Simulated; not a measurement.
Worked sum: formation energy of LaReN2 (P4/mmm) from the elements

We look at the formation energy of LaReN2 (P4/mmm) from the elements. Reaction: La (P6₃/mmc) + Re (hcp) + N2 (gas) → LaReN2 (P4/mmm). A negative value means that the right-hand side lies lower. The value is per atom of the solid.

LaReN2 (P4/mmm), 4 atoms in the cell; this is a structure built by hand that this text hasn't matched to a measured one; metallic (partly filled levels) with PBE; spin state with PBE: run without spin. Conventional cell: a = b = 3.971 Å, c = 3.633 Å, α = β = γ = 90.00°.

The program with PAW potentials; structures come from PBE relaxations, nuclei static, no net charge. The program runs with its default PAW set. A dispersion term (D3(BJ), or D4 for r2SCAN) was computed beside these levels and is taken off wherever the name lacks it. Spin-orbit coupling is left out. No Hubbard U is applied.

Total energies of the cells in eV, at zero smearing width. They compare only within one column; the weights balance every element.

```json
[
 {"cell": "LaReN2 (P4/mmm)", "atoms": "4", "weight": "+4", "PBE": "-17889.73292"},
 {"cell": "La (P6₃/mmc)", "atoms": "4", "weight": "−1", "PBE": "-25000.38286"},
 {"cell": "Re (hcp)", "atoms": "2", "weight": "−2", "PBE": "-21736.15291"},
 {"cell": "N2 (gas)", "atoms": "2", "weight": "−4", "PBE": "-768.02626"}
]
```

PBE: 4 × (-17889.73292) − (-25000.38286) − 2 × (-21736.15291) − 4 × (-768.02626) = -14.138 eV; dividing by 16 atoms gives -0.88 eV/atom.

What follows from the PBE value: A formula unit of LaReN2 has 4 atoms, so it forms with -0.8836 × 4 = -3.534 eV, or -341.0 kJ/mol at 96.485 kJ/mol per eV.
